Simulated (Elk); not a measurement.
# Convergence series on LiBe (Pm-3m, 2 atoms in the cell)

```yaml
crystal:
  lattice:
    - [2.81115, 0.00000, 0.00000]
    - [0.00000, 2.81115, 0.00000]
    - [0.00000, 0.00000, 2.81115]
  atoms:
    - { symbol: Li, position: [0.00000, 0.00000, 0.00000] }
    - { symbol: Be, position: [0.50000, 0.50000, 0.50000] }
```

Level of theory: PBEsol, all-electron FP-LAPW, Elk's shipped species files, APW+lo basis with extra local orbitals (Elk).

The starting cell comes from a database of computed structures (which also holds hypothetical and non-ambient phases and stackings), without a prior relaxation at this level. Values depend on the basis (sphere radii, cutoffs, local orbitals), which need not be converged.

Held fixed: xctype = 22; rgkmax = 8; stype = 1; swidth = 0.00499791 Ha; ngridk = 15 15 15; tforce = true; lmaxapw = 10; lmaxo = 8; nxlo = 2; lorbcnd = true; lradstp = 2; nrmtscf = 2; lmaxi = 4; maxscl = 100.

ΔE is the total energy (no entropy term) per atom less that of the last row (18 1/bohr). Elk raises gmaxvr to at least twice the largest |G+k| of the APW functions, here 8.89 1/bohr, so the rows set to 6.3 and 7.7 1/bohr both ran at 8.89 1/bohr and don't show the effect of a lower cutoff.

```json
[
 {"gmaxvr": "6.3 1/bohr", "ΔE (meV/atom)": "1.03"},
 {"gmaxvr": "7.7 1/bohr", "ΔE (meV/atom)": "1.03"},
 {"gmaxvr": "8.9 1/bohr", "ΔE (meV/atom)": "1.03"},
 {"gmaxvr": "9.9 1/bohr", "ΔE (meV/atom)": "0.13"},
 {"gmaxvr": "10.9 1/bohr", "ΔE (meV/atom)": "0.08"},
 {"gmaxvr": "12.6 1/bohr", "ΔE (meV/atom)": "-0.01"},
 {"gmaxvr": "14.1 1/bohr", "ΔE (meV/atom)": "0.01"},
 {"gmaxvr": "15.4 1/bohr", "ΔE (meV/atom)": "0.00"},
 {"gmaxvr": "17.8 1/bohr", "ΔE (meV/atom)": "0.00"},
 {"gmaxvr": "18 1/bohr", "ΔE (meV/atom)": "0.00"}
]
```

Energy within 0.5 meV/atom of the last row: from gmaxvr = 9.9 1/bohr on; the one before it is off by 1.0 meV/atom.
